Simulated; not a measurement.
Li vacancy + 1 H in rock-salt LiF. Computed with PBE, PAW (plane waves to 420 eV).

The input as run:

Input:
```yaml
crystal:
  lattice:
    - [8.13647138, 0.0, 0.0]
    - [0.0, 8.13647138, 0.0]
    - [0.0, 0.0, 8.13647138]
  atoms:
    - { symbol: Li, position: [-0.0014469088, 0.2605171442, 0.2451671362] }
    - { symbol: Li, position: [0.2711916823, 0.0001622988, 0.2726928098] }
    - { symbol: Li, position: [0.2426499269, 0.2590085248, 0.001191929] }
    - { symbol: F, position: [0.0155801367, 0.0001761117, 0.2151742167] }
    - { symbol: F, position: [-0.0011575587, 0.2677510212, 0.0014969517] }
    - { symbol: F, position: [0.2176363623, 0.0001693109, 0.0169294655] }
    - { symbol: F, position: [0.2502758627, 0.249755368, 0.2530195856] }
    - { symbol: Li, position: [-0.0035073311, 0.0001675396, 0.5104803699] }
    - { symbol: Li, position: [-0.0021698892, 0.2436602671, 0.7602466651] }
    - { symbol: Li, position: [0.2377721704, 0.000164708, 0.7478729229] }
    - { symbol: Li, position: [0.2470618683, 0.2525198899, 0.5028494926] }
    - { symbol: F, position: [-0.0022025905, 0.0001700549, 0.7393476442] }
    - { symbol: F, position: [-0.0011274533, 0.2462213074, 0.4939650244] }
    - { symbol: F, position: [0.2480895976, 0.0001628347, 0.5013415699] }
    - { symbol: F, position: [0.2462611966, 0.2484742399, 0.7524630764] }
    - { symbol: Li, position: [-0.0055862228, 0.5001660084, -0.0034146555] }
    - { symbol: Li, position: [-0.0014405294, 0.7398056321, 0.2451680213] }
    - { symbol: Li, position: [0.250497887, 0.5001663589, 0.2527668274] }
    - { symbol: Li, position: [0.242649595, 0.7413310088, 0.0011983903] }
    - { symbol: F, position: [-0.0009983754, 0.5001679579, 0.2546978365] }
    - { symbol: F, position: [-0.0011525268, 0.7325936743, 0.0015002351] }
    - { symbol: F, position: [0.251970328, 0.5001628965, 0.001661691] }
    - { symbol: F, position: [0.2502673376, 0.750585127, 0.2530097063] }
    - { symbol: Li, position: [-0.0030672634, 0.5001618552, 0.5028239763] }
    - { symbol: Li, position: [-0.0021712759, 0.7566666596, 0.7602358433] }
    - { symbol: Li, position: [0.2463611233, 0.5001651069, 0.7506533513] }
    - { symbol: Li, position: [0.2470549039, 0.7478122347, 0.5028476097] }
    - { symbol: F, position: [-0.002186681, 0.5001648148, 0.7458902784] }
    - { symbol: F, position: [-0.0011264815, 0.7541150107, 0.4939702926] }
    - { symbol: F, position: [0.2492125043, 0.5001693795, 0.5020365436] }
    - { symbol: F, position: [0.2462637505, 0.7518592375, 0.7524653884] }
    - { symbol: Li, position: [0.5050253703, 0.0001658412, -0.0011646824] }
    - { symbol: Li, position: [0.500186256, 0.2528764943, 0.2496910749] }
    - { symbol: Li, position: [0.7422483487, 0.0001662808, 0.2404657698] }
    - { symbol: Li, position: [0.7570485159, 0.243480813, 0.000376875] }
    - { symbol: F, position: [0.4989456278, 0.0001665986, 0.2515005789] }
    - { symbol: F, position: [0.4917107782, 0.246923691, 0.0015880714] }
    - { symbol: F, position: [0.7351277296, 0.0001677253, 0.000734469] }
    - { symbol: F, position: [0.7500720107, 0.248211387, 0.2488522665] }
    - { symbol: Li, position: [0.5051306001, 0.0001651608, 0.5083426249] }
    - { symbol: Li, position: [0.4979396491, 0.2488344557, 0.7531571582] }
    - { symbol: Li, position: [0.759088027, 0.0001649337, 0.7624934337] }
    - { symbol: Li, position: [0.7506443439, 0.2486632875, 0.5005686241] }
    - { symbol: F, position: [0.4910650098, 0.0001625089, 0.7538220639] }
    - { symbol: F, position: [0.4992281653, 0.2487929506, 0.5017471821] }
    - { symbol: F, position: [0.7517145881, 0.0001644927, 0.4933452111] }
    - { symbol: F, position: [0.7484732989, 0.2479956574, 0.7510559623] }
    - { symbol: Li, position: [0.4999180509, 0.5001676453, -0.0006484187] }
    - { symbol: Li, position: [0.5001864335, 0.7474586173, 0.2496860896] }
    - { symbol: Li, position: [0.7478698113, 0.500165457, 0.2488186573] }
    - { symbol: Li, position: [0.7570477243, 0.7568526441, 0.0003768209] }
    - { symbol: F, position: [0.4995341012, 0.5001677461, 0.2520267908] }
    - { symbol: F, position: [0.4917109386, 0.7534116716, 0.0015843029] }
    - { symbol: F, position: [0.7434281902, 0.5001664719, 0.0005510555] }
    - { symbol: F, position: [0.7500738753, 0.7521274961, 0.2488509745] }
    - { symbol: Li, position: [0.5004414837, 0.5001671401, 0.5030815625] }
    - { symbol: Li, position: [0.4979347627, 0.7514939916, 0.7531580325] }
    - { symbol: Li, position: [0.7490876539, 0.5001657569, 0.7517395165] }
    - { symbol: Li, position: [0.7506497243, 0.7516673539, 0.5005623386] }
    - { symbol: F, position: [0.4977799316, 0.5001668005, 0.7506486806] }
    - { symbol: F, position: [0.4992249473, 0.7515415608, 0.501747801] }
    - { symbol: F, position: [0.7483242782, 0.5001673701, 0.5002019204] }
    - { symbol: F, position: [0.748471725, 0.7523387502, 0.7510576073] }
    - { symbol: H, position: [0.0959543592, 0.0001704527, 0.1006411996] }
  host:
    repeats: [2, 2, 2]
    atoms:
      - { symbol: Li, position: [0.0, 0.0, 0.0] }
      - { symbol: Li, position: [0.0, 0.5, 0.5] }
      - { symbol: Li, position: [0.5, 0.0, 0.5] }
      - { symbol: Li, position: [0.5, 0.5, 0.0] }
      - { symbol: F, position: [0.0, 0.0, 0.5] }
      - { symbol: F, position: [0.0, 0.5, 0.0] }
      - { symbol: F, position: [0.5, 0.0, 0.0] }
      - { symbol: F, position: [0.5, 0.5, 0.5] }
basis:
  ecutwfc: 420
  ecutrho_ratio: 4
  xc_grid: 2
kpoints:
  mp_grid: { grid: [2, 2, 2], shift: [0.5, 0.5, 0.5] }
hamiltonian:
  xc: pbe
  dispersion: none
  pseudopotentials: { kind: paw }
scf:
  n_extra_bands: 12
  occupations: { method: fermi_dirac, width: 0.01 }
checkpoint:
  read: qp0m0.run
  write: qp0m0.mesh.run
  write_every: 1000
  write_wavefunctions: false
output:
  forces: true
  eigenvalues: true
  eigenstates:
    kpoints:
      - [0.0, 0.0, 0.0]
    e_range: [-7.0, 7.0]
    localisation: true
```

Program output, shortened and rounded:

```
WARN the atoms were moved onto the symmetric positions of the space group found under crystal.symmetry.tolerance 1.0e-5 (fractional …
WARN checkpoint.read: the run can stay near the saved state's solution: 47 site(s) moved relative to the saved geometry (max |Δs| = 9.349e-6 fractional) …
WARN dft: RAYON_NUM_THREADS=4 ignored (pool sized by the plan → 4); use --threads N
Pseudopotentials: kind: paw
Pseudopotential: Li, paw, valence charge 3
Pseudopotential: F, paw, valence charge 7
Pseudopotential: H, paw, valence charge 1
Functional definition: PBE
density extrapolation: transplant  |δρ|_rms = 5.309e-2 e/Å³  SAD shift = 1.058e-4 e/Å³
Crystal: 64 atoms, lattice volume = 538.652 Å³
Basis set: ecut = 420 eV, 10443 PW (Γ), exchange–correlation on 120×120×120 points (8 copies of the dense FFT grid, shifted against one another)
Bands: 171, of which v1, the nominal top of the filled ones, is band 159 counted from 1 (158 counted from 0)
Symmetry: 2 space group operations
Space group: Pm (ITA 6), of the structure as read, at distance tolerance 8.1e-5 Å
k-points: 2 of 8 (time reversal used)
Initial density: read from a saved state, or passed on in memory by an earlier SCF of this step, an earlier step, the calling program or the single point that …
Initial wavefunctions: pseudopotential atomic-orbital guess
Eigensolver: davidson
Functional: x = pbe(κ = 0.804, μ = 0.219515), c = pbe(β = 0.066725)
iter 1 solved again at ethr=1.15e-7 eV; its pass at ethr=3.10e-3 eV (dr2=3.66e-4 eV) is discarded
SCF iter   1: F=—  HF=-32325.173742 eV  |F-HF|=—  |Δ(HF+E_count)|=         —  Δρ=2.82e-5  dr2=1.53e-6  ethr=1.15e-7  ⟨swp⟩=4.0  Hψ=2246  notcnv=0
all-band conjugate gradients solve this SCF's bands
preconditioner: auto → Resta (q_TF=auto, 2.499 Å⁻¹)
SCF iter   2: F=—  HF=-32325.184954 eV  |F-HF|=—  |Δ(HF+E_count)|=   1.12e-2  Δρ=1.79e-5  dr2=8.79e-7  ethr=4.82e-10  ⟨swp⟩=3.0  Hψ=935  notcnv=0
SCF iter   3: F=—  HF=-32325.184954 eV  |F-HF|=—  |Δ(HF+E_count)|=   1.41e-8  Δρ=8.76e-6  dr2=1.93e-7  ethr=2.76e-10  ⟨swp⟩=2.0  Hψ=520  notcnv=0
SCF iter   4: F=-32325.184954 eV  HF=-32325.184954 eV  |F-HF|=5.62e-8  |Δ(HF+E_count)|=   8.09e-8  Δρ=5.04e-6  dr2=6.20e-8  ethr=3.14e-11  ⟨swp⟩=4.0  Hψ=1076  notcnv=0
SCF 1 converged in 4 iterations: F = -32325.184954 eV  dr2 = 6.20e-8
NSCF: frozen V_eff on 1 k-points
SCF converged after 4 iterations
Stability not checked: this state was not tested for a lower state beside it, because too few of the mixer's solves of this state at the end of the SCF gave a …
Free energy (F): -32325.184954 eV
Harris-Foulkes:  -32325.184954 eV  (|F-HF|=5.62e-8)
Internal energy: -32325.184954 eV  (E = F + TS)
E sigma→0 (E₀):  -32325.184954 eV
Fermi energy:    5.210306 eV
--- Per-component energies (eV) ---
  E_band       = -3796.608995
  E_kinetic    = 7357.791046
  E_local      = -20908.715441  (includes V_loc(G=0)·N_el)
  E_nonlocal   = 1325.339957
  E_hartree    = 7353.203218
  E_xc         = -2932.216014
  E_vxc        = -3760.988750  (∫ρ·V_xc dr)
  E_paw        = -7075.766466  (= ΣΔE_a)
  E_vpaw       = -2516.497908  (= ΣTr[D̂ρ^β])
  E_aug_tail   = 0.068970  (compensation charges beyond the density's cutoff)
  E_ewald      = -17444.890224
  E_smearing   = -0.000000  (= −TS)
  E_closure    = -0.000000  (closes the sum)
  Σ components = -32325.184954   (vs F -32325.184954, Δ=0.00e0)
  [band-id]    e_kinetic+e_local+e_nonlocal+2·e_hartree+e_vxc+e_vpaw+e_augmentation_tail = -3796.595690   (vs E_band -3796.608995, Δ=1.33e-2)
--- Forces (eV/Å), atoms counted from 1 ---
  atom   1  Li     0.00079092    -0.00276781    -0.00308478
  atom   2  Li    -0.00731691     0.00000000    -0.00354516
  atom   3  Li    -0.00124370     0.00000943     0.00125674
  atom   4  F     -0.00280439     0.00000000     0.00813333
  atom   5  F     -0.00098802     0.00059483    -0.00149750
  atom   6  F      0.00209977     0.00000000    -0.00049092
  atom   7  F      0.00251150     0.00482016     0.00271703
  atom   8  Li    -0.00093399     0.00000000    -0.00110951
  atom   9  Li    -0.00158192    -0.00048277     0.00041269
  atom  10  Li    -0.00126618     0.00000000     0.00338223
  atom  11  Li     0.00008075    -0.00177815    -0.00084404
  atom  12  F      0.00027552     0.00000000    -0.00447601
  atom  13  F      0.00048862     0.00157264     0.00111071
  atom  14  F      0.00115880     0.00000000    -0.00163746
  atom  15  F     -0.00011147    -0.00032382    -0.00015148
  atom  16  Li    -0.00089209     0.00000000     0.00061932
  atom  17  Li     0.00079092     0.00276781    -0.00308478
  atom  18  Li     0.00015410     0.00000000     0.00090078
  atom  19  Li    -0.00124370    -0.00000943     0.00125674
  atom  20  F     -0.00060121     0.00000000     0.00057746
  atom  21  F     -0.00098802    -0.00059483    -0.00149750
  atom  22  F     -0.00116860     0.00000000    -0.00128176
  atom  23  F      0.00251150    -0.00482016     0.00271703
  atom  24  Li    -0.00015140     0.00000000    -0.00262990
  atom  25  Li    -0.00158192     0.00048277     0.00041269
  atom  26  Li     0.00060798     0.00000000     0.00058818
  atom  27  Li     0.00008075     0.00177815    -0.00084404
  atom  28  F      0.00091941     0.00000000     0.00018397
  atom  29  F      0.00048862    -0.00157264     0.00111071
  atom  30  F      0.00013269     0.00000000     0.00157673
  atom  31  F     -0.00011147     0.00032382    -0.00015148
  atom  32  Li     0.00342700     0.00000000     0.00143267
  atom  33  Li    -0.00135364    -0.00070512     0.00073601
  atom  34  Li     0.00700177     0.00000000    -0.00151742
  atom  35  Li     0.00021555     0.00189982     0.00134337
  atom  36  F      0.00011958     0.00000000    -0.00126179
  atom  37  F      0.00113407    -0.00110851    -0.00185639
  atom  38  F     -0.00126885     0.00000000    -0.00186746
  atom  39  F      0.00036173     0.00073999     0.00159960
  atom  40  Li     0.00245795     0.00000000    -0.00204834
  atom  41  Li    -0.00021150    -0.00029519     0.00152650
  atom  42  Li     0.00077254     0.00000000     0.00039796
  atom  43  Li     0.00071577    -0.00103699    -0.00096718
  atom  44  F     -0.00182748     0.00000000     0.00125972
  atom  45  F     -0.00095299     0.00080525     0.00041026
  atom  46  F      0.00032385     0.00000000    -0.00051925
  atom  47  F     -0.00015101     0.00132273    -0.00113296
  atom  48  Li    -0.00022391     0.00000000     0.00084955
  atom  49  Li    -0.00135364     0.00070512     0.00073601
  atom  50  Li    -0.00041683     0.00000000     0.00029442
  atom  51  Li     0.00021555    -0.00189982     0.00134337
  atom  52  F      0.00089763     0.00000000     0.00032884
  atom  53  F      0.00113407     0.00110851    -0.00185639
  atom  54  F     -0.00104974     0.00000000    -0.00188790
  atom  55  F      0.00036173    -0.00073999     0.00159960
  atom  56  Li    -0.00007812     0.00000000    -0.00015650
  atom  57  Li    -0.00021150     0.00029519     0.00152650
  atom  58  Li    -0.00065728     0.00000000     0.00008332
  atom  59  Li     0.00071577     0.00103699    -0.00096718
  atom  60  F     -0.00069093     0.00000000     0.00083575
  atom  61  F     -0.00095299    -0.00080525     0.00041026
  atom  62  F     -0.00104031     0.00000000     0.00149106
  atom  63  F     -0.00015101    -0.00132273    -0.00113296
  atom  64  H      0.00317350     0.00000000    -0.00211584
  max |Σ_I F_I| component: 5.43e-4 eV/Å
--- Band table (eV) ---
  k-point 0: bands = [bands 148 to 169 of 171] ["0.4518", "0.4556", "0.4921", "0.4999", "0.5197", "0.5364", "0.5560", "0.5867", "0.6264", "0.6698", "0.7052", "0.7234", "9.6889", "10.6313", "10.8692", "10.9996", "11.2624", "11.3641", "11.3932", "11.5505", "11.9113", "12.0207"]
  k-point 1: bands = [bands 148 to 169 of 171] ["0.4405", "0.4558", "0.4746", "0.5001", "0.5181", "0.5400", "0.5498", "0.6099", "0.6236", "0.6656", "0.7029", "0.7238", "9.7288", "10.5032", "10.9268", "11.0202", "11.2765", "11.3180", "11.4841", "11.5411", "11.9187", "11.9624"]
```
